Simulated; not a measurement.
Consider interstitial Al in zinc-blende AlSb, charge state +1. Computed with PBE, PAW (plane waves to 420 eV).

Settings: 64 host sites, the relaxed PBE lattice, one k-point at (0.250, 0.250, 0.250), smearing 0.01 eV, spin-restricted, no image-charge correction. Energies are static. Spin-orbit coupling is left out. The charge state is imposed; whether it is stable for some Fermi level was not computed. Sites that were not tried may lie lower.

Barriers: single points on a 2×2×2 k-point mesh shifted by half a step at the bands' geometries (they differ from the bands' own by up to 0.23 eV, and are uncertain by about as much).

The step: a direct jump of one Al atom. Atoms about the jump, Cartesian Å from the middle of the jump, before and after:

```
atom     x0     y0     z0     x1     y1     z1
----  -----  -----  -----  -----  -----  -----
Al1   -0.76  -0.76  -0.76   0.76   0.76   0.76
Al2   -2.40   0.85   0.85  -2.36   0.78   0.78
Al3    0.85  -2.40   0.85   0.78  -2.36   0.78
Al4    0.85   0.85  -2.40   0.78   0.78  -2.36
Sb5   -0.78  -0.78   2.36  -0.84  -0.84   2.42
Sb6    2.36  -0.78  -0.78   2.42  -0.84  -0.84
Sb7   -0.78   2.36  -0.78  -0.84   2.42  -0.84
```

Q: Give the saddle-point geometry and the barrier.

A: 
```tsv
atom	x	y	z
Al1	0.10	0.10	0.10
Al2	-2.43	0.83	0.82
Al3	0.83	-2.42	0.82
Al4	0.83	0.83	-2.43
Sb5	-0.87	-0.86	2.49
Sb6	2.50	-0.86	-0.87
Sb7	-0.87	2.50	-0.87
```
It lies 1.27 eV above the start and 0.77 eV above the end. The saddle point's order was not checked, and it lies on a symmetry element of the cell, where a band can be held.
